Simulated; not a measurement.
Start from CdSe in the zinc blende structure (space group F-43m, No. 216; a = 6.082 Å). Axes: x, y, z lie along the cube axes.

Level of theory: PBEsol/PAW, no spin-orbit coupling.

Strains are applied to the cell and any free atomic positions relax; under biaxial strain the out-of-plane vector relaxes too.

One change was made to it. Results:

The band gap falls by 0.04 eV, from 0.48 eV to 0.44 eV; the pressure (mean of the normal stresses, compression positive) goes from zero to 0.61 GPa; the electron mass becomes 0.057 mₑ out of plane, 0.046 mₑ in plane (at Γ) (base: 0.049 mₑ (at Γ)); the energy rises by 3.2 meV/atom.

Task: What was done to the base?
A. biaxial strain −2.50 %, plane normal [001], relaxed out of plane
B. biaxial strain −1.00 %, plane normal [001], relaxed out of plane
C. biaxial strain −2.00 %, plane normal [001], relaxed out of plane
D. biaxial strain −1.50 %, plane normal [001], relaxed out of plane
E. biaxial strain +0.50 %, plane normal [001], relaxed out of plane

Result: C, biaxial strain −2.00 %, plane normal [001], relaxed out of plane. For comparison, the electron mass in the other runs: biaxial strain −1.50 %, plane normal [001], relaxed out of plane gives 0.055 mₑ out of plane, 0.047 mₑ in plane (at Γ); biaxial strain +0.50 %, plane normal [001], relaxed out of plane gives 0.046 mₑ out of plane, 0.049 mₑ in plane (at Γ); biaxial strain −2.50 %, plane normal [001], relaxed out of plane gives 0.060 mₑ out of plane, 0.045 mₑ in plane (at Γ); biaxial strain −1.00 %, plane normal [001], relaxed out of plane gives 0.053 mₑ out of plane, 0.048 mₑ in plane (at Γ).

Effective masses come from finite differences of ±0.01 Å⁻¹. No phonon test of stability was made.
